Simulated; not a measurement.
## A computed series for C: pressure series

Consider C (space group P6/mmm, No. 191). The base is a single graphene sheet with vacuum along c. Under pressure the vacuum closes and the sheets form a hypothetical AA-stacked graphite, not ordinary AB (Bernal) graphite, so the enthalpies include the binding between sheets.

C is modelled in the hexagonal space group P6/mmm (No. 191), Pearson symbol hP2. Conventional cell: a = 2.455 Å, b = 2.455 Å, c = 19.997 Å, α = 90.00°, β = 90.00°, γ = 120.00°. C on 2c has 3 C at 1.418 Å (trigonal planar). (Neighbours: up to the widest gap in distance over summed covalent radii, below 1.35, at either atom.)

Cell and atoms are relaxed at each pressure. The sheet's 15×15×2 k-mesh is kept throughout. Two points along c are too few for the stacked cells, so their c/a ratios and enthalpies are not converged and hold for this mesh only.

The values are results of r2SCAN+rVV10 (PAW, scalar-relativistic without spin-orbit coupling), not measurements.

Notes on the quantities. enthalpy: H = E + PV relative to the base's energy.

| change | enthalpy | lattice parameter a | c/a ratio |
|---|---|---|---|
| base | – | 2.455 Å | 8.144 |
| P = 0.3 GPa | -0.01 eV/atom | 2.454 Å | 1.554 |
| P = 0.7 GPa | +0.01 eV/atom | 2.453 Å | 1.534 |
| P = 1.5 GPa | +0.06 eV/atom | (withheld) | 1.504 |
| P = 3 GPa | (withheld) | 2.448 Å | 1.463 |
| P = 5 GPa | +0.26 eV/atom | 2.444 Å | (withheld) |
| P = 7.5 GPa | +0.40 eV/atom | 2.439 Å | 1.391 |
| P = 10 GPa | (withheld) | 2.434 Å | 1.364 |

Task: Complete the table.

Result: 
- P = 1.5 GPa, lattice parameter a: 2.452 Å
- P = 3 GPa, enthalpy: +0.15 eV/atom
- P = 5 GPa, c/a ratio: 1.426
- P = 10 GPa, enthalpy: +0.53 eV/atom

No symmetry-breaking start was tried, so stability is untested. A zero or small gap at this level can be the functional's error rather than a property of the material.
